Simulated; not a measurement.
SrTe: energy against strain

SrTe (rock salt, Fm-3m, 36.046 Å³/atom at rest) under an equal strain ε in the (001) plane with the normal axis free, as in a coherent film. PBEsol in a plane-wave DFT program (PAW, default set), 420 eV, 9×9×9 Γ-centred mesh, Fermi-Dirac smearing 0.05 eV; ions are relaxed within the symmetry of each cell.

Here s stands for strain and y for E less E0.

| strain (%) | E less E0 (meV/atom) |
|---|---|
| -1.50 | 5.07 |
| -1.00 | 2.21 |
| -0.50 | 0.54 |
| 0.00 | 0.00 |
| 0.50 | 0.52 |
| 1.00 | 2.03 |
| 1.50 | 4.48 |
| 3.00 | ? |

Problem. Using a parabola, estimate the missing y at s = 3.00 from the other rows, showing the fit.

Solution. Least squares gives y = -0.001 - 0.1536·s + 2.1224·s². Residuals (row less fit): 0.065, -0.065, -0.066, 0.001, 0.067, 0.062, -0.064; standard error 0.080 (degrees of freedom: 4). Twice the quadratic coefficient over the volume, 2 × 2.1224 meV × 10⁴ × 0.1602 / 36.046 Å³, is twice the biaxial elastic modulus of this plane = 189 ± 3 GPa. At the withheld row, y = -0.001 - 0.1536 × 3.0 + 2.1224 × 3.0² = 18.640 meV/atom. The calculation gives 16.94 meV/atom, 1.700 meV/atom below the prediction (10.0 % of the range of y in the table). The row lies outside the fitted rows, so this is an extrapolation. From the scatter of the fitted rows alone, a prediction at this place has a standard error of 0.304 meV/atom, so the miss is 5.6 times that.

One order more, fitted to all 13 runs of the series, follows each within 0.02, so the miss is the next term of a smooth law. Rows are the converged runs of the series near zero and its far end; series whose fitted rows scatter by over a few per cent of the range, as at a crossing or softening among them, aren't shown in this form. Most that stay on the fit to the last digits aren't either.
